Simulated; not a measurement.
Start of a relaxation of Bi-slab on hBN (a run towards one local minimum of the spacing) (the planes next to the gap being B/N below and Bi above; layers strained to one cell):

```xyz
36
Lattice="7.5265 0.0000 0.0000 -3.7632 6.5181 0.0000 0.0000 0.0000 30.5000" Properties=species:S:1:pos:R:3 pbc="T T T"
B      0.0000     1.4485     9.0000
B     -1.2544     3.6212     9.0000
B     -2.5088     5.7939     9.0000
B      2.5088     1.4485     9.0000
B      1.2544     3.6212     9.0000
B      0.0000     5.7939     9.0000
B      5.0176     1.4485     9.0000
B      3.7632     3.6212     9.0000
B      2.5088     5.7939     9.0000
N      1.2544     0.7242     9.0000
N      0.0000     2.8969     9.0000
N     -1.2544     5.0696     9.0000
N      3.7632     0.7242     9.0000
N      2.5088     2.8969     9.0000
N      1.2544     5.0696     9.0000
N      6.2720     0.7242     9.0000
N      5.0176     2.8969     9.0000
N      3.7632     5.0696     9.0000
Bi    -1.2544     6.5181    12.1000
Bi     2.5088     4.3454    12.1000
Bi    -1.2544     2.1727    12.1000
Bi     3.7632     2.1727    13.7000
Bi     3.7632     6.5181    13.7000
Bi     0.0000     4.3454    13.7000
Bi     1.2544     6.5181    16.0000
Bi    -2.5088     4.3454    16.0000
Bi     1.2544     2.1727    16.0000
Bi    -1.2544     6.5181    17.6000
Bi     2.5088     4.3454    17.6000
Bi    -1.2544     2.1727    17.6000
Bi     3.7632     2.1727    19.9000
Bi     3.7632     6.5181    19.9000
Bi     0.0000     4.3454    19.9000
Bi     1.2544     6.5181    21.5000
Bi    -2.5088     4.3454    21.5000
Bi     1.2544     2.1727    21.5000
```

All values below come from PBE+D3(BJ) (plane waves to 420 eV, PAW). Spin–orbit coupling is left out. Its k-point mesh 5×5×1, Fermi–Dirac width 0.05 eV. A dipole correction is on.

Held fixed: the whole cell; x and y of atoms 31, 32, 33, 34, 35, 36 are held; free forces relaxed under 0.02 eV/Å.

**Question.** What does it relax into, and how much energy is released?

**Answer.** The energy falls by 0.841 eV, and the end has space group P3, which the start had and the run cannot lower; the largest move of an atom within the cell is 0.763 Å (Bi34).

```xyz
36
Lattice="7.5265 0.0000 0.0000 -3.7632 6.5181 0.0000 0.0000 0.0000 30.5000" Properties=species:S:1:pos:R:3 pbc="T T T"
B      0.0000     1.4485     8.6042
B     -1.2544     3.6212     8.6042
B     -2.5088     5.7938     8.6042
B      2.5088     1.4485     8.6042
B      1.2544     3.6211     8.6042
B      0.0000     5.7939     8.6042
B      5.0176     1.4484     8.6042
B      3.7633     3.6212     8.6042
B      2.5088     5.7939     8.6042
N      1.2542     0.7244     8.6015
N      0.0002     2.8970     8.6015
N     -1.2545     5.0694     8.6015
N      3.7635     0.7243     8.6015
N      2.5087     2.8967     8.6015
N      1.2542     5.0698     8.6015
N      6.2720     0.7240     8.6015
N      5.0175     2.8971     8.6015
N      3.7635     5.0697     8.6015
Bi    -1.2544     6.5181    12.1379
Bi     2.5088     4.3454    12.1379
Bi    -1.2544     2.1727    12.1379
Bi     3.7632     2.1727    13.8489
Bi     3.7632     6.5181    13.8489
Bi     0.0000     4.3454    13.8489
Bi     1.2544     6.5181    16.3410
Bi    -2.5088     4.3454    16.3410
Bi     1.2544     2.1727    16.3410
Bi    -1.2544     6.5181    18.0450
Bi     2.5088     4.3454    18.0450
Bi    -1.2544     2.1727    18.0450
Bi     3.7632     2.1727    20.5473
Bi     3.7632     6.5181    20.5473
Bi     0.0000     4.3454    20.5473
Bi     1.2544     6.5181    22.2628
Bi    -2.5088     4.3454    22.2628
Bi     1.2544     2.1727    22.2628
```
